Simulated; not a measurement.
Start from InP in the zinc blende structure (space group F-43m, No. 216; a = 5.960 Å). Axes: x, y, z lie along the cube axes.

Computed with PBE (PAW; 420 eV plane waves; no spin-orbit coupling), earlier PAW set.

A first run, uniaxial strain ε_xx = −1.09 %, gives secant values C11 ≈ 88 GPa and C12 ≈ 48 GPa from its stress. A second run applies isotropic strain −2.14 %.

Problem. What does linear elasticity predict for the bulk modulus −ΔP/(ΔV/V₀) in the second run, and what does the run give?

Solution. Linear elasticity: (C11 + 2 C12)/3 = 61 GPa. The run gives 72 GPa; any difference comes from nonlinear terms at these strains and numerical noise.

Stability against distortions was not tested.
